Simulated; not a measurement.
```
CELL_PARAMETERS angstrom
      0.00000     7.68828     7.68828
      2.56276     0.00000     2.56276
      2.56276     2.56276     0.00000
ATOMIC_POSITIONS crystal
  In 0.00000 0.00000 0.00000
  In 0.33333 0.00000 0.00000
  In 0.66667 0.00000 0.00000
  N  0.08333 0.25000 0.25000
  N  0.41667 0.25000 0.25000
  N  0.75000 0.25000 0.25000
```

Computed with PBEsol, PAW files made with PBE (plane waves).

The set-up and first iterations of a log for InN (F-43m, 6 atoms in the cell):

```
WARN the atoms were moved onto the symmetric positions of the space group found under crystal.symmetry.tolerance 1.0e-5 (fractional …
   [... lines left out ...]
WARN dft: RAYON_NUM_THREADS=1 ignored (pool sized by the plan → 1); use --threads N
Pseudopotentials: kind: paw
Pseudopotential: In, paw, valence charge 13
Pseudopotential: N, paw, valence charge 5
Crystal: 6 atoms, lattice volume = 100.989 Å³
Basis set: ecut = 420 eV, 1961 PW (Γ), exchange–correlation on 150×50×50 points (8 copies of the dense FFT grid, shifted against one another)
Bands: 33, of which v1, the nominal top of the filled ones, is band 27 counted from 1 (26 counted from 0)
Symmetry: 6 space group operations
k-points: 138 of 484 (time reversal used)
PAW frozen core: In, regenerated for the run's functional, and the local potential with it
PAW frozen core: N, regenerated for the run's functional, and the local potential with it
Initial density: superposition of atomic densities (chi_scale 0.1, normalization cell, long waves kept (reshape's long-wave potential 0.00 eV rms))
Initial wavefunctions: pseudopotential atomic-orbital guess
Eigensolver: davidson
Functional: x = pbesol(κ = 0.804, μ = 0.12345679012345678), c = pbesol(β = 0.046)
SCF iter   1: F=—  HF=-17712.495157 eV  |F-HF|=—  |Δ(HF+E_count)|=         —  Δρ=5.48e-2  dr2=4.16e0  ethr=3.10e-3  ⟨swp⟩=5.9  Hψ=17563  notcnv=0
all-band conjugate gradients solve this SCF's bands
preconditioner: auto → Resta (q_TF=auto, 2.458 Å⁻¹)
SCF iter   2: F=—  HF=-17711.711217 eV  |F-HF|=—  |Δ(HF+E_count)|=   7.73e-1  S|Δr|=   1.01e-2  Δρ=2.84e-2  dr2=1.05e0  ethr=3.10e-3  ⟨swp⟩=2.0  Hψ=6432  notcnv=0  defer=180
SCF iter   3: F=—  HF=-17711.437177 eV  |F-HF|=—  |Δ(HF+E_count)|=   2.52e-1  S|Δr|=   2.35e-2  Δρ=4.28e-3  dr2=2.09e-2  ethr=1.94e-3  ⟨swp⟩=2.0  Hψ=6071  notcnv=0  defer=180
SCF iter   4: F=—  HF=-17711.436861 eV  |F-HF|=—  |Δ(HF+E_count)|=   1.91e-3  S|Δr|=   2.20e-3  Δρ=1.05e-3  dr2=9.89e-4  ethr=3.87e-5  ⟨swp⟩=2.7  Hψ=8481  notcnv=0  defer=181
SCF iter   5: F=—  HF=-17711.437735 eV  |F-HF|=—  |Δ(HF+E_count)|=   7.80e-4  S|Δr|=   1.99e-4  Δρ=2.97e-4  dr2=9.88e-5  ethr=1.83e-6  ⟨swp⟩=2.2  Hψ=7790  notcnv=0  defer=181
SCF iter   6: F=—  HF=-17711.437810 eV  |F-HF|=—  |Δ(HF+E_count)|=   1.52e-5  S|Δr|=   1.13e-4  Δρ=6.69e-5  dr2=4.10e-6  ethr=1.83e-7  ⟨swp⟩=2.1  Hψ=7636  notcnv=0  defer=179
SCF iter   7: F=-17711.437847 eV  HF=-17711.437847 eV  |F-HF|=1.40e-8  |Δ(HF+E_count)|=   4.50e-6  S|Δr|=   3.82e-5  Δρ=1.11e-5  dr2=7.76e-8  ethr=1.85e-10  ⟨swp⟩=8.9  Hψ=22915  notcnv=0
   [... lines left out ...]
```

Q: How does the run end?

A: The run ended unconverged after 200 iterations. It gives no final result for the task that was set. An iteration that would have closed the SCF missed the number of electrons across a gap, so the program narrowed the smearing from 0.2 eV to 0.000000285 eV. The SCF then stalled with dr2 near 3e-6, above the threshold of 1e-7. More iterations need not help such a stall; another mixer (`scf.mixing.algorithm: broyden`) or another smearing width can be tried. The log goes on:

```
   [... 2 lines left out ...]
   [... lines left out ...]
SCF iter 197: F=—  HF=-17711.504604 eV  |F-HF|=—  |Δ(HF+E_count)|=   1.46e-8  S|Δr|=    0.00e0  Δρ=9.31e-5  dr2=2.91e-6  ethr=1.44e-10  ⟨swp⟩=1.0  Hψ=4378  notcnv=0  defer=176
SCF iter 198: F=—  HF=-17711.504604 eV  |F-HF|=—  |Δ(HF+E_count)|=   1.82e-8  S|Δr|=    0.00e0  Δρ=9.38e-5  dr2=2.96e-6  ethr=1.44e-10  ⟨swp⟩=1.0  Hψ=9484  notcnv=0
SCF iter 199: F=—  HF=-17711.504604 eV  |F-HF|=—  |Δ(HF+E_count)|=   9.15e-8  S|Δr|=    0.00e0  Δρ=1.02e-4  dr2=3.46e-6  ethr=1.44e-10  ⟨swp⟩=1.0  Hψ=9977  notcnv=0
SCF iter 200: F=—  HF=-17711.504604 eV  |F-HF|=—  |Δ(HF+E_count)|=   6.96e-8  S|Δr|=    0.00e0  Δρ=9.88e-5  dr2=3.28e-6  ethr=1.44e-10  ⟨swp⟩=1.0  Hψ=9484  notcnv=0
Error: did not converge after 200 iterations: dr2 = 3.28e-6 (threshold 1.00e-7), under the density mixer `msr1`, which `scf.mixing.algorithm: auto` chose by the deck's other keys (type `scf.mixing.algorithm: msr1` to keep it); raise `scf.max_iter`, which need not help a stalled SCF, or adjust the mixing (`scf.mixing`) or, under a smearing, its width (`scf.occupations.width`, in either direction: another width is another result); this SCF holds its density and magnetisation to the symmetry operations that it keeps, and cannot end on a state that breaks one of them: if the state sought breaks one, re-run with `crystal.symmetry.detect: false`, without `crystal.symmetry.time_reversal: [...]
```

The starting cell comes from a database of computed structures (which also holds hypothetical and non-ambient phases and stackings), without a prior relaxation at this level. Its lattice was rescaled by a random factor within 2.5 % of one.

The run was DFT, PBEsol, plane waves, PAW files made with PBE. Main settings of its input:

```
setting                                                               value
----------------------------  ---------------------------------------------
basis.ecutwfc                                                        420 eV
kpoints.mp_grid.grid                                                4 11 11
hamiltonian.xc                                                       pbesol
hamiltonian.pseudopotentials  {kind: paw} (the program's default PAW files)
scf.occupations.method                                                 cold
scf.occupations.width                                                0.2 eV
```

Keys are those of the program.
